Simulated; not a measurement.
The reference is AgBr in the rock salt structure (space group Fm-3m, No. 225; a = 5.7848 Å). Axes: x, y, z lie along the cube axes.

Computed with Kohn–Sham DFT with the r2SCAN functional, run with PAW and 500 eV plane waves, without spin-orbit coupling.

Base values:

* **Band gap**: 1.29 eV
* **Electron mass**: 0.22 mₑ (at Γ)

One thing is altered: biaxial strain −3.01 %, plane normal [001], relaxed out of plane (Cartesian); in-plane vectors clamped, the third vector and the atoms free.

**Question.** Predict the new band gap, out-of-plane strain and electron mass.

**Answer.** The band gap decreases by 0.20 eV, from 1.29 eV to 1.09 eV; the out-of-plane strain is +3.47 %; the electron mass becomes 0.24 mₑ out of plane, 0.21 mₑ in plane (at Γ) (base: 0.22 mₑ (at Γ)).

Effective masses come from finite differences of ±0.01 Å⁻¹. Semilocal Kohn–Sham gaps tend to fall short of experiment. Stability against distortions was not tested.
